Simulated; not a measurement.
## KZnF3: strain along the normal

KZnF3 (cubic perovskite, Pm-3m, 13.308 Å³/atom at rest) under an equal strain ε in the (111) plane with the normal axis free, as in a coherent film. PBEsol in a plane-wave DFT program (PAW, default set), 420 eV, 8×8×8 Γ-centred mesh, Fermi-Dirac smearing 0.05 eV; ions are relaxed within the symmetry of each cell.

Here s stands for strain and y for normal strain.

| strain (%) | normal strain (%) |
|---|---|
| -1.00 | 0.95 |
| -0.50 | 0.47 |
| 0.00 | 0.00 |
| 0.50 | -0.45 |
| 1.00 | -0.90 |
| 2.50 | ? |

The 5 complete rows are fitted with a straight line, y against s. Means: s 0, y 0.014. About the means, the sum of products is -2.3100 and the sum of squares of s is 2.5000; the slope is their ratio. Least squares gives y = 0.014 - 0.9240·s. Residuals (row less fit): 0.012, -0.006, -0.014, -0.002, 0.010; standard error 0.013 (degrees of freedom: 3). The slope, -0.92 ± 0.01, is the elastic response of the normal axis.

### Question
What does the fit predict for y at s = 2.50, and how far is the calculated value from it?

### Answer
y = 0.014 - 0.9240 × 2.5 = -2.296%. The calculation gives -2.19%, 0.106% above the prediction (3.4 % of the range of y in the table). The row lies outside the fitted rows, so this is an extrapolation. From the scatter of the fitted rows alone, a prediction at this place has a standard error of 0.024%, so the miss is 4.4 times that.

One order more, fitted to all 11 runs of the series, follows each within 0.01, so the miss is the next term of a smooth law. The primitive cell can neither tilt nor turn polar against its symmetry, as such crystals can under strain. Rows are the converged runs of the series near zero and its far end; series whose fitted rows scatter by over a few per cent of the range, as at a crossing or softening among them, aren't shown in this form. Most that stay on the fit to the last digits aren't either.
